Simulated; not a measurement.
Cell and atoms of amorphous Si$_{24}$O$_{51}$Al$_{2}$: The frame is taken from the quench, at a set temperature of 300 K (mean kinetic temperature of the stretch 338 K), run with the CHGNet potential and a short-range wall. O atoms were pushed apart under 1.9 Å during the dynamics, to hinder bonds among them. The volume is set by the preparation, not predicted. It is a model cell: composition and starting density were chosen by hand, and all elements were melted together. The stretch lasted under a few ps.

```
CELL_PARAMETERS angstrom
     10.45876     0.00000     0.00000
      0.00000    10.45876     0.00000
      0.00000     0.00000    10.45876
ATOMIC_POSITIONS crystal
  Si 0.30528 0.57343 0.89462
  Si 0.83643 0.77721 0.46065
  Si 0.96669 0.97253 0.37857
  Si 0.94450 0.77565 0.81759
  Si 0.32334 0.93506 0.04618
  Si 0.38174 0.19064 0.19087
  Si 0.29788 0.79170 0.29583
  Si 0.85232 0.12648 0.09471
  Si 0.09131 0.56320 0.73353
  Si 0.43117 0.42715 0.02167
  Si 0.41312 0.83146 0.80203
  Si 0.24716 0.05796 0.40661
  Si 0.67345 0.44940 0.71393
  Si 0.05675 0.60996 0.34609
  Si 0.73018 0.38623 0.99114
  Si 0.67420 0.73824 0.71225
  Si 0.87723 0.22021 0.36386
  Si 0.90397 0.62431 0.08513
  Si 0.81016 0.86630 0.20182
  Si 0.57928 0.29940 0.34664
  Si 0.28377 0.08239 0.70069
  Si 0.43865 0.28262 0.60638
  Si 0.07732 0.03789 0.88875
  Si 0.25170 0.49199 0.51588
  O  0.36203 0.68838 0.82127
  O  0.77046 0.00408 0.13050
  O  0.29038 0.18163 0.32116
  O  0.72463 0.74036 0.56222
  O  0.96769 0.29699 0.45460
  O  0.27655 0.82900 0.14504
  O  0.19338 0.97505 0.97383
  O  0.77787 0.44447 0.59813
  O  0.30161 0.35480 0.57804
  O  0.41116 0.17178 0.70917
  O  0.36623 0.57218 0.04625
  O  0.76221 0.24472 0.04254
  O  0.92270 0.65049 0.41745
  O  0.15647 0.12687 0.78066
  O  0.38828 0.05660 0.11159
  O  0.37725 0.43202 0.86984
  O  0.58790 0.43441 0.04464
  O  0.83684 0.48658 0.04280
  O  0.85261 0.06918 0.40592
  O  0.79157 0.80196 0.79725
  O  0.09792 0.03605 0.37325
  O  0.34962 0.31065 0.09306
  O  0.43465 0.88072 0.94999
  O  0.32413 0.92436 0.38085
  O  0.02617 0.42377 0.70894
  O  0.75008 0.81712 0.34115
  O  0.95834 0.70252 0.95733
  O  0.43985 0.72565 0.29439
  O  0.94830 0.87582 0.50097
  O  0.21491 0.58976 0.63449
  O  0.01037 0.59069 0.19443
  O  0.55503 0.83791 0.72901
  O  0.37306 0.55119 0.44959
  O  0.79149 0.72802 0.12581
  O  0.16391 0.72551 0.34813
  O  0.32153 0.93176 0.72031
  O  0.50352 0.24513 0.46669
  O  0.96095 0.89756 0.23963
  O  0.53374 0.20283 0.23100
  O  0.57436 0.45491 0.31378
  O  0.92354 0.19146 0.21809
  O  0.99330 0.68060 0.71172
  O  0.54625 0.38453 0.66479
  O  0.72906 0.28269 0.37860
  O  0.15213 0.55180 0.87922
  O  0.96883 0.11030 0.98108
  O  0.24893 0.10274 0.55181
  O  0.01446 0.91482 0.81741
  O  0.12307 0.49186 0.41874
  O  0.73946 0.36606 0.83661
  O  0.64797 0.59725 0.76321
  Al 0.92906 0.37957 0.58695
  Al 0.48519 0.57973 0.33997
```

Calculation: PBE, scalar-relativistic without spin-orbit coupling (plane waves to 420 eV, PAW). Sampling: the zone centre alone; Fermi-Dirac width 0.02 eV; no spin polarisation.

What static pressure (without the ions' kinetic part) does the frame have on this sampling and cutoff?

12.5 kbar

Which atoms bear the largest forces, and how large is the r.m.s. force component?

Si17 (4.22 eV/Å along [-0.93, -0.27, -0.24]), Si8 (4.19 eV/Å along [0.44, 0.76, -0.48]), Si4 (3.88 eV/Å along [-0.52, 0.40, 0.75]), Si1 (3.82 eV/Å along [0.07, -0.78, 0.62]), O45 (3.06 eV/Å along [0.89, 0.46, 0.00]), Si2 (2.84 eV/Å along [-0.02, -0.91, 0.42]), O26 (2.80 eV/Å along [-0.39, -0.91, 0.12]), Si16 (2.77 eV/Å along [0.60, 0.79, -0.10]). The r.m.s. component is 1.00 eV/Å.
